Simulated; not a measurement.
## How far PBE and PBEsol part for SiC, electrons 3.0×10^21 cm⁻³

Take SiC (space group Pnma, No. 62; a = 5.875 Å, b = 3.141 Å, c = 5.197 Å) as the base.

(Cell as relaxed with PBE.)

Levels (PAW): PBE (420 eV, no spin-orbit coupling); PBEsol (420 eV, no SOC).

Each level relaxes its own structure.

```json
[
 {"base": "volume per atom", "PBE": "11.99 Å³", "PBEsol": "11.79 Å³"},
 {"base": "band gap", "PBE": "2.54 eV", "PBEsol": "2.49 eV"}
]
```

Modification: electron doping at 3.0×10^21 cm⁻³ (0.288 per cell), with a uniform compensating background at fixed cell and a 300 K Fermi–Dirac width.

| quantity | PBE | PBEsol |
|---|---|---|
| gap between the host's bands | 2.50 eV | 2.46 eV |
| gap character | indirect, Γ → U | indirect, Γ → U |
| Fermi level relative to the doped band's edge (positive inside the band; to 0.05 eV) | +0.50 eV | +0.50 eV |
| shift of the gap caused by the change | -0.04 eV | -0.03 eV |
| largest internal atomic displacement | 0.022 Å | 0.026 Å |

PBE's gap between the host's bands lies 0.04 eV above PBEsol's; the two agree on the gap character and, to 0.05 eV, on the Fermi level from the band edge. The shifts of the gap are close (-0.04 and -0.03 eV), and the largest internal atomic displacement is somewhat smaller with PBE (0.022 against 0.026 Å). Neither level is exact; PBEsol is the comparison here, not a measurement.

Carriers are added with a uniform compensating background; total energy and stress of such cells depend on the potential's zero and are not compared. Relaxations keep the symmetry of their start, so a distortion to a lower symmetry or another phase is not found. SiC in this structure type is a model phase that may not exist. This is not the ambient-pressure structure of SiC.
